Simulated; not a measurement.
Starting structure for the (322) surface of diamond in its 1x1 cell, relaxed from an ideal cut (the real face may reconstruct), with unlike faces, outermost plane spacing 0.22 Å in the ideal cut, from a spin-polarised start.

```yaml
crystal:
  lattice:
    - [2.52547, 0.00000, 0.00000]
    - [0.00000, 10.41277, 0.00000]
    - [0.00000, 0.00000, 27.50000]
  atoms:
    - { symbol: C, position: [0.50000, 0.20588, 0.29526] }
    - { symbol: C, position: [0.00000, 0.55882, 0.30313] }
    - { symbol: C, position: [0.00000, 0.41176, 0.31100] }
    - { symbol: C, position: [0.50000, 0.76471, 0.31888] }
    - { symbol: C, position: [0.50000, 0.61765, 0.32675] }
    - { symbol: C, position: [0.00000, 0.97059, 0.33463] }
    - { symbol: C, position: [0.00000, 0.82353, 0.34250] }
    - { symbol: C, position: [0.50000, 0.17647, 0.35038] }
    - { symbol: C, position: [0.50000, 0.02941, 0.35825] }
    - { symbol: C, position: [0.00000, 0.38235, 0.36613] }
    - { symbol: C, position: [0.00000, 0.23529, 0.37400] }
    - { symbol: C, position: [0.50000, 0.58824, 0.38188] }
    - { symbol: C, position: [0.50000, 0.44118, 0.38975] }
    - { symbol: C, position: [0.00000, 0.79412, 0.39763] }
    - { symbol: C, position: [0.00000, 0.64706, 0.40550] }
    - { symbol: C, position: [0.50000, 0.00000, 0.41338] }
    - { symbol: C, position: [0.50000, 0.85294, 0.42125] }
    - { symbol: C, position: [0.00000, 0.20588, 0.42913] }
    - { symbol: C, position: [0.00000, 0.05882, 0.43700] }
    - { symbol: C, position: [0.50000, 0.41176, 0.44488] }
    - { symbol: C, position: [0.50000, 0.26471, 0.45275] }
    - { symbol: C, position: [0.00000, 0.61765, 0.46063] }
    - { symbol: C, position: [0.00000, 0.47059, 0.46850] }
    - { symbol: C, position: [0.50000, 0.82353, 0.47638] }
    - { symbol: C, position: [0.50000, 0.67647, 0.48425] }
    - { symbol: C, position: [0.00000, 0.02941, 0.49213] }
    - { symbol: C, position: [0.00000, 0.88235, 0.50000] }
    - { symbol: C, position: [0.50000, 0.23529, 0.50787] }
    - { symbol: C, position: [0.50000, 0.08824, 0.51575] }
    - { symbol: C, position: [0.00000, 0.44118, 0.52362] }
    - { symbol: C, position: [0.00000, 0.29412, 0.53150] }
    - { symbol: C, position: [0.50000, 0.64706, 0.53937] }
    - { symbol: C, position: [0.50000, 0.50000, 0.54725] }
    - { symbol: C, position: [0.00000, 0.85294, 0.55512] }
    - { symbol: C, position: [0.00000, 0.70588, 0.56300] }
    - { symbol: C, position: [0.50000, 0.05882, 0.57087] }
    - { symbol: C, position: [0.50000, 0.91176, 0.57875] }
    - { symbol: C, position: [0.00000, 0.26471, 0.58662] }
    - { symbol: C, position: [0.00000, 0.11765, 0.59450] }
    - { symbol: C, position: [0.50000, 0.47059, 0.60237] }
    - { symbol: C, position: [0.50000, 0.32353, 0.61025] }
    - { symbol: C, position: [0.00000, 0.67647, 0.61812] }
    - { symbol: C, position: [0.00000, 0.52941, 0.62600] }
    - { symbol: C, position: [0.50000, 0.88235, 0.63387] }
    - { symbol: C, position: [0.50000, 0.73529, 0.64175] }
    - { symbol: C, position: [0.00000, 0.08824, 0.64962] }
    - { symbol: C, position: [0.00000, 0.94118, 0.65750] }
    - { symbol: C, position: [0.50000, 0.29412, 0.66537] }
    - { symbol: C, position: [0.50000, 0.14706, 0.67325] }
    - { symbol: C, position: [0.00000, 0.50000, 0.68112] }
    - { symbol: C, position: [0.00000, 0.35294, 0.68900] }
    - { symbol: C, position: [0.50000, 0.70588, 0.69687] }
    - { symbol: C, position: [0.50000, 0.55882, 0.70474] }
```

The numbers are results of PBE (plane waves to 420 eV, PAW), not measurements.

Set-up: 53 atoms, 11.3 Å thick at the start; mesh 10x3x1; 0.025 eV smearing; dipole correction on; all atoms relaxed; symmetry of the start imposed; spin-polarised from one start with parallel moments (other orders not tried), no spin-orbit, no U.

Question: Which atoms move most when this structure relaxes, how far, and what energy is gained?

Answer: the energy falls by 6.25 eV; 2 C–C bonds formed. The run ends with a moment of 5.0 μB a cell, a value that depends on the mesh. Moves over a fifth of the largest (Å, atoms counted from 1):

```csv
atom,Δx,Δy,Δz
C1,0.00,1.04,0.29
C2,0.00,-0.25,0.09
C3,0.00,-0.26,0.06
```

Path of the relaxation:

```
step  E − E_final (eV)  largest force component (eV/Å)
----  ----------------  ------------------------------
1                6.254                           4.533
2                3.665                           3.287
4                2.097                           2.105
5                1.272                           3.886
7                0.084                           1.546
8                0.053                           0.784
10               0.000                           0.080
11               0.000                           0.014
```
